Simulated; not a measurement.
Consider V in the bcc (W type) structure (space group Im-3m, No. 229; relaxed with 0.1 eV smearing).

```
V
1.0
   -1.49942     1.49942     1.49942
    1.49942    -1.49942     1.49942
    1.49942     1.49942    -1.49942
V
1
Direct
  0.00000   0.00000   0.00000
```

Cartesian axes are those of the cell as printed.

Level of theory: PBE, PAW, 420 eV (spin-orbit coupling left out), earlier PAW set.

Before the change:

The volume per atom is 13.48 Å³.

Perturbation: uniaxial stress, 3 GPa compression along x; all other stress components relax to zero.

**Question.** What does the calculation give for the volume per atom after the change?

**Answer.** The volume per atom falls by 0.07 Å³ to 13.41 Å³.

**Question.** Estimate the effect on the secant Young's modulus along x.

**Answer.** The secant Young's modulus along x amounts to 170 GPa.

**Question.** What does the calculation give for the mean lateral Poisson ratio after the change?

**Answer.** The mean lateral Poisson ratio amounts to 0.36.

**Question.** How does this affect the energy relative to the base?

**Answer.** The energy goes up by 2.3 meV/atom.

Load acts through the strain it causes; cell and atoms are relaxed under it. Stability under load was not tested beyond the relaxation. Seeded moments were not kept for the base. All final runs are without spin polarisation.
